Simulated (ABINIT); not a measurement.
Input and output of a self-consistent single point for AuCClO (Cmcm, 8 atoms in the cell) (ABINIT).

Computed with LDA (PW92), PAW (JTH v2.0 LDA PAW) (plane waves; ABINIT).

```
AuCClO
1.0
    2.23647    -8.34670     0.00000
    2.23647     8.34670     0.00000
    0.00000     0.00000     5.58090
C Au Cl O
2 2 2 2
Direct
  0.87862   0.12138   0.25000
  0.12138   0.87862   0.75000
  0.76401   0.23599   0.25000
  0.23599   0.76401   0.75000
  0.37192   0.62808   0.75000
  0.62808   0.37192   0.25000
  0.94722   0.05278   0.25000
  0.05278   0.94722   0.75000
```

Reference input (self-consistent single point, DFT, LDA (PW92), plane waves, PAW (JTH v2.0 LDA PAW)): pseudos = [C.LDA_PW-JTH.xml, Au.LDA_PW-JTH.xml, Cl.LDA_PW-JTH.xml, O.LDA_PW-JTH.xml]; ecut = 26 Ha; pawecutdg = 52 Ha; pawxcdev = 0; ixc = 7; occopt = 1; ngkpt = 3 3 3; nshiftk = 1; shiftk = 0 0 0; potentials = JTH v2.0 LDA PAW; nband = 32; kptopt = 1. This run's input differs from it in these lines:

```diff
@@ -21,4 +21,4 @@
          4.2263157859   14.1079815876    7.9097793967
-ecut 26
-pawecutdg 52
+ecut 34
+pawecutdg 68
 pawovlp -1
```

The program printed (abridged):

```
--- !BeginCycle
solver: {iscf: 17, nstep: 60, nline: 4, wfoptalg: 10, }
tolerances: {toldfe: 1.00E-09, }
...

     iter   Etot(hartree)      deltaE(h)  residm     nres2
 ETOT  1  -142.51907144099    -1.425E+02 6.542E-02 2.186E+02
 ETOT  2  -142.93963389457    -4.206E-01 8.603E-03 1.727E+02
 ETOT  3  -142.69842445719     2.412E-01 1.133E-02 4.118E+01
 ETOT  4  -142.69449376106     3.931E-03 1.267E-02 7.358E+00
 ETOT  5  -142.72580173174    -3.131E-02 4.073E-03 1.688E+01
   [... 16 lines left out ...]
 ETOT 22  -142.71634344140    -5.598E-09 5.488E-09 2.416E-05
 ETOT 23  -142.71634342222     1.918E-08 2.949E-09 3.635E-06
 ETOT 24  -142.71634342248    -2.638E-10 1.611E-09 6.044E-07
 ETOT 25  -142.71634342236     1.191E-10 7.900E-10 1.073E-07
 At SCF step   25, etot is converged :
  for the second time, diff in etot=  1.191E-10 < toldfe=  1.000E-09

 Cartesian components of stress tensor (hartree/bohr^3)
  sigma(1 1)=  5.44597326E-05  sigma(3 2)=  0.00000000E+00
  sigma(2 2)=  2.62257491E-04  sigma(3 1)=  0.00000000E+00
  sigma(3 3)=  7.50484215E-05  sigma(2 1)=  0.00000000E+00

 ----iterations are completed or convergence reached----

 reduced coordinates (array xred) for    8 atoms
       0.878620000000      0.121380000000      0.250000000000
       0.121380000000      0.878620000000      0.750000000000
       0.764010000001      0.235989999999      0.250000000000
       0.235989999999      0.764010000001      0.750000000000
       0.371920000000      0.628080000000      0.750000000000
       0.628080000000      0.371920000000      0.250000000000
   [... lines left out ...]
 Fermi (or HOMO) energy (eV) =  -1.37700   Average Vxc (eV)=  -7.88997
   [... lines left out ...]
local_psp           : -1.50143151053782E+02
total_energy        : -1.42716604425883E+02
total_energy_eV     : -3.88351630622848E+03
...

-Cartesian components of stress tensor (GPa)         [Pressure= -3.8420E+00 GPa]
- sigma(1 1)=  1.60226038E+00  sigma(3 2)=  0.00000000E+00
- sigma(2 2)=  7.71588047E+00  sigma(3 1)=  0.00000000E+00
- sigma(3 3)=  2.20800042E+00  sigma(2 1)=  0.00000000E+00

 Calculation completed.
```

The run converged in 25 iterations. Against the reference run the free energy drops by 6.4 meV/atom, the pressure moves little (-3.92 to -3.84 GPa), the largest force hardly changes (1.379 to 1.382 eV/Å) and the gap on the mesh stays at 3.157 eV.

The starting cell comes from a database of computed structures (which also holds hypothetical and non-ambient phases and stackings), without a prior relaxation at this level. Spin-orbit coupling is off. Forces in this geometry exceed 1 eV/Å.

Cost on one core of a shared machine: roughly 10 min.
